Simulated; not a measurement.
```yaml
crystal:
  lattice:
    - [0.00000, 5.68388, 5.68388]
    - [5.68388, 0.00000, 5.68388]
    - [5.68388, 5.68388, 0.00000]
  atoms:
    - { symbol: Na, position: [0.00000, 0.00000, 0.00000] }
    - { symbol: Na, position: [0.00000, 0.00000, 0.50000] }
    - { symbol: Na, position: [0.00000, 0.50000, 0.00000] }
    - { symbol: Na, position: [0.00000, 0.50000, 0.50000] }
    - { symbol: Na, position: [0.50000, 0.00000, 0.00000] }
    - { symbol: Ag, position: [0.50000, 0.00000, 0.50000] }
    - { symbol: Na, position: [0.50000, 0.50000, 0.00000] }
    - { symbol: Na, position: [0.50000, 0.50000, 0.50000] }
    - { symbol: Cl, position: [0.25090, 0.24910, 0.25090] }
    - { symbol: Cl, position: [0.25090, 0.24910, 0.74910] }
    - { symbol: Cl, position: [0.25000, 0.75000, 0.25000] }
    - { symbol: Cl, position: [0.25090, 0.75090, 0.74910] }
    - { symbol: Cl, position: [0.74910, 0.24910, 0.25090] }
    - { symbol: Cl, position: [0.75000, 0.25000, 0.75000] }
    - { symbol: Cl, position: [0.74910, 0.75090, 0.25090] }
    - { symbol: Cl, position: [0.74910, 0.75090, 0.74910] }
```

Calculation: PBE (plane waves to 420 eV, PAW). Spin–orbit coupling is left out; PBE gaps are too small against experiment. Its k-point mesh 4×4×4, Fermi–Dirac width 0.01 eV.

Give the composition and order of this alloy cell, and its volume, bond lengths and gap.

A 16-atom cell of (Na,Ag)Cl started in the rock salt structure, site fractions Na 0.875, Ag 0.125, short-range order -0.14 among the nearest mixed sites of the first mixed sublattice (0 is random, a negative value favours unlike neighbours), space group Fm-3m at the end, an ordered arrangement that its symmetry holds.
| Property | Value |
|---|---|
| volume per atom | 22.95 Å³ |
| Cl–Na bonds (within 1.22 times the sum of covalent radii) | 2.843 Å on average, from 2.842 to 2.852 (42) |
| Ag–Cl bonds (within 1.22 times the sum of covalent radii) | 2.832 Å on average, from 2.832 to 2.832 (6) |
| PBE gap over the mesh and listed points off it | 3.23 eV |
